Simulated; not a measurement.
**Defect calculation: Nb on the Zr site + O interstitial in metastable tetragonal ZrO2**

These are PBE, PAW (plane waves to 420 eV) values and carry that method's errors. A 2×2×2 supercell of 96 sites was used; the energies come from a 2×2×2 shifted sampling of its zone. Sites at the start: the Zr site; void 2.56 Å away. Energies of charged states are corrected for periodic images (point charge plus alignment at distant sites). Dielectric constants: PBE linear response of the host. A cell of this size leaves errors of a few tenths of an eV.  Spin–orbit coupling is left out. Each state is the lowest found from its start.

Formation energies E_f are given with the Fermi level at the valence-band maximum. Chemical conditions: O-rich (Δμ(O) = 0.00 eV, Δμ(Zr) = -10.15 eV, Δμ(Nb) = -9.27 eV, bounded by Nb2O5 (C2/c); only phases computed here count, gases as isolated molecules at 0 K). Reference phases: Nb: bcc Nb, O: O2 molecule in a box, Zr: hcp Zr.

```json
[
 {"charge": "+1", "moment (μB)": "not spin-polarised", "largest move off a lattice site (Å)": "0.80", "image correction with alignment (eV)": "0.08", "E_f, O-rich (eV)": "-0.46"},
 {"charge": "0", "moment (μB)": "1.0", "largest move off a lattice site (Å)": "0.95", "image correction with alignment (eV)": "0.00", "E_f, O-rich (eV)": "1.22"},
 {"charge": "−1", "moment (μB)": "not spin-polarised", "largest move off a lattice site (Å)": "0.71", "image correction with alignment (eV)": "-0.04", "E_f, O-rich (eV)": "3.10"}
]
```

Transition levels above the valence-band maximum: ε(+1/0) = 1.68 eV; ε(0/−1) = 1.88 eV. On the lower envelope of the bound states, inside the gap: (+1/0) at 1.68 eV; (0/−1) at 1.88 eV.

Flagged in the runs: a doubtful potential alignment, a host whose relaxation on this sampling wasn't shown to rest, a strain field that reaches the edge of the cell.
